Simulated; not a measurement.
TeO2 (Pbca, No. 61)

The numbers are results of PBEsol (plane waves, PAW), not measurements.

Settings: plane-wave cutoff 500 eV, 6×6×4 k mesh (along the axes of the cell as run), gaussian smearing 0.02 eV, scalar-relativistic PAW data made under PBE.

Cell: relaxed at this level.

| Property | Value |
|---|---|
| volume per atom | 15.17 Å³/atom |
| band gap | 2.07 eV (on the SCF k mesh) |

Spin–orbit coupling is not included.

Static lattice: no zero-point or thermal effects.

It cost about 40 core-minutes (a rough figure) of CPU time.

The program is an electronic-structure code.
